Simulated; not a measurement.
**InAs (zinc blende type) under epitaxial strain on (111)**

In-plane vectors held, the normal and the atoms relaxed at PBE; strains carry about 0.1 % of mesh error. Materials are held in the type named, stable or not.

Levels used, each named beside its values: PBE (plane waves to 420 eV, PAW); HSE06 (plane waves to 420 eV, PAW); HSE06 with spin-orbit coupling (plane waves to 420 eV, PAW). Geometries and values that name no level are of the first. Values not marked SOC have no spin–orbit coupling; PBE gaps are too small against experiment. HSE06 ran on meshes of its own (6×6×2); its edges and gaps are taken over the mesh and over extra points off it, mostly where PBE has its edges. They are upper bounds: where bands are inverted or nearly touch, the true HSE06 edges can lie between these points and the gap can be smaller or closed. A gap of 0.00 stands for bands that touch or overlap, or for a gap so small that it rounds to zero (PBE on GaSb: 0.004 eV).

```json
[
 {"in-plane lattice of": "AlAs", "strain a1 (%)": "-7.40", "strain a2 (%)": "-7.40", "strain along the normal (%)": "+4.67", "PBE gap (eV)": "0.00", "HSE06 gap (eV)": "0.00", "HSE06+SOC gap (eV)": "0.03"},
 {"in-plane lattice of": "GaAs", "strain a1 (%)": "-7.12", "strain a2 (%)": "-7.12", "strain along the normal (%)": "+4.47", "PBE gap (eV)": "0.00", "HSE06 gap (eV)": "0.00", "HSE06+SOC gap (eV)": "0.03"},
 {"in-plane lattice of": "InP", "strain a1 (%)": "-3.66", "strain a2 (%)": "-3.66", "strain along the normal (%)": "+2.19", "PBE gap (eV)": "0.00", "HSE06 gap (eV)": "0.22", "HSE06+SOC gap (eV)": "0.09"},
 {"in-plane lattice of": "GaSb", "strain a1 (%)": "+0.46", "strain a2 (%)": "+0.46", "strain along the normal (%)": "-0.29", "PBE gap (eV)": "0.00", "HSE06 gap (eV)": "0.06", "HSE06+SOC gap (eV)": "0.01"},
 {"in-plane lattice of": "AlSb", "strain a1 (%)": "+0.62", "strain a2 (%)": "+0.62", "strain along the normal (%)": "-0.37", "PBE gap (eV)": "0.01", "HSE06 gap (eV)": "–", "HSE06+SOC gap (eV)": "–"},
 {"in-plane lattice of": "InSb", "strain a1 (%)": "+7.26", "strain a2 (%)": "+7.26", "strain along the normal (%)": "-3.73", "PBE gap (eV)": "0.00", "HSE06 gap (eV)": "0.22", "HSE06+SOC gap (eV)": "0.18"}
]
```
